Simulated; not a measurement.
Start from KTaO3 in the cubic perovskite structure (space group Pm-3m, No. 221; a = 3.9520 Å).

The values are results of LDA, without spin-orbit coupling, not measurements.

For the base:

| Property | Result |
|---|---|
| Smallest direct gap | 2.73 eV |

Now apply this change: every lattice vector is stretched by 1.80 %, atoms held on their cubic sites by symmetry.

Predict the mean deformation potential ΔEg/Δln V of the fundamental gap (indirect, R to Γ), and the new energy relative to the base and smallest direct gap.

The mean deformation potential ΔEg/Δln V of the indirect gap comes out as -2.1 eV (the gap goes from 2.13 eV to 2.02 eV); the energy grows by 23 meV/atom; the smallest direct gap shrinks by 0.08 eV (2.73 eV → 2.65 eV).

Spin-orbit coupling, missing from the scalar runs, can matter with Ta. The cells carry an imposed strain or load. Whether these cells are dynamically stable was not tested.
